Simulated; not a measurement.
Defect: interstitial O in zinc-blende AlSb, charge state -2. Method: PBE, PAW (plane waves to 420 eV).

Cell of 64 host sites held at the relaxed PBE lattice; one k-point at (0.250, 0.250, 0.250); Fermi-Dirac width 0.01 eV, spin-restricted; finite-size errors left in. Static, classical nuclei. Spin-orbit coupling is left out. The charge state is imposed; whether it is stable for some Fermi level was not computed. Sites that were not tried may lie lower.

Barriers: single points on a 2×2×2 k-point mesh shifted by half a step at the bands' geometries.

Relaxed starting cell (atoms counted from 1):

```
CELL_PARAMETERS angstrom
     12.44979     0.00000     0.00000
      0.00000    12.44979     0.00000
      0.00000     0.00000    12.44979
ATOMIC_POSITIONS crystal
  Al 0.99623 0.99476 0.99572
  Al 0.99899 0.99771 0.50934
  Al 0.99905 0.50825 0.99854
  Al 0.99631 0.49354 0.49439
  Al 0.50985 0.99768 0.99853
  Al 0.49489 0.99518 0.49440
  Al 0.49491 0.49355 0.99586
  Al 0.50191 0.50068 0.50146
  Sb 0.12585 0.12440 0.39537
  Sb 0.12410 0.12270 0.87489
  Sb 0.12624 0.62667 0.38007
  Sb 0.12867 0.62713 0.87408
  Sb 0.62811 0.12501 0.38008
  Sb 0.62858 0.12740 0.87406
  Sb 0.62625 0.62499 0.37485
  Sb 0.62378 0.62249 0.87644
  Al 0.04162 0.22132 0.22235
  Al 0.00307 0.25109 0.75133
  Al 0.00297 0.75040 0.25195
  Al 0.00147 0.74790 0.74882
  Al 0.50844 0.25263 0.25336
  Al 0.49821 0.25511 0.75566
  Al 0.49815 0.75484 0.25581
  Al 0.50149 0.74939 0.75015
  Sb 0.12586 0.39428 0.12529
  Sb 0.12625 0.37927 0.62758
  Sb 0.12410 0.87388 0.12360
  Sb 0.12866 0.87319 0.62810
  Sb 0.62814 0.37931 0.12575
  Sb 0.62629 0.37407 0.62576
  Sb 0.62864 0.87316 0.12817
  Sb 0.62378 0.87569 0.62328
  Al 0.22302 0.03990 0.22252
  Al 0.25248 0.00162 0.75136
  Al 0.25386 0.50693 0.25340
  Al 0.25640 0.49677 0.75570
  Al 0.75184 0.00163 0.25202
  Al 0.74928 0.00013 0.74883
  Al 0.75616 0.49679 0.25601
  Al 0.75067 0.50018 0.75019
  Sb 0.39592 0.12435 0.12541
  Sb 0.38057 0.12499 0.62763
  Sb 0.38057 0.62665 0.12580
  Sb 0.37529 0.62496 0.62581
  Sb 0.87538 0.12267 0.12362
  Sb 0.87451 0.12738 0.62811
  Sb 0.87456 0.62707 0.12821
  Sb 0.87694 0.62248 0.62332
  Al 0.22299 0.22133 0.04107
  Al 0.25387 0.25257 0.50790
  Al 0.25248 0.75038 0.00251
  Al 0.25630 0.75482 0.49763
  Al 0.75188 0.25110 0.00257
  Al 0.75619 0.25511 0.49769
  Al 0.74935 0.74785 0.00098
  Al 0.75066 0.74937 0.50102
  Sb 0.37638 0.37500 0.37588
  Sb 0.36317 0.36177 0.88593
  Sb 0.36318 0.88510 0.36269
  Sb 0.37798 0.87567 0.87658
  Sb 0.88646 0.36175 0.36263
  Sb 0.87702 0.37652 0.87650
  Sb 0.87706 0.87567 0.37748
  Sb 0.87186 0.87046 0.87137
  O  0.14866 0.14693 0.14808
```
Cell charge -2.

End state 1 differs by these moves (Å; atoms that move under 0.08 Å are left out):

```
atom  element     Δx     Δy     Δz
----  -------  -----  -----  -----
1          Al   0.42   0.56   0.41
2          Al   0.02   0.05  -0.11
5          Al  -0.11   0.05   0.02
6          Al   0.12   0.07   0.11
9          Sb   0.05  -0.03  -0.24
10         Sb   0.04   0.01  -0.24
17         Al  -0.15  -0.01  -0.15
18         Al  -0.04   0.02  -0.10
20         Al  -0.06   0.11   0.08
21         Al  -0.09  -0.02  -0.05
23         Al   0.07  -0.10  -0.06
27         Sb   0.06   0.00   0.06
32         Sb   0.08   0.01   0.08
33         Al   0.43  -0.58   0.43
34         Al   0.03  -0.05  -0.11
37         Al  -0.11  -0.05   0.02
38         Al   0.12  -0.04   0.12
41         Sb  -0.24  -0.03   0.04
45         Sb  -0.24   0.01   0.04
49         Al  -0.15  -0.01  -0.15
50         Al  -0.05  -0.02  -0.09
52         Al  -0.06  -0.10   0.07
53         Al  -0.10   0.02  -0.05
55         Al   0.08   0.11  -0.06
59         Sb   0.24  -0.20   0.24
64         Sb   0.25   0.24   0.25
65          O  -0.55  -0.02  -0.55
```

Problem. Predict the forward and backward barriers to end state 1 from PBE, PAW.

Solution. forward 0.27 eV, backward 0.27 eV; at the saddle point atom 33 has neighbours O at 1.97 Å. The check of the saddle point's order was inconclusive, and it lies on a symmetry element of the cell, where a band can be held.
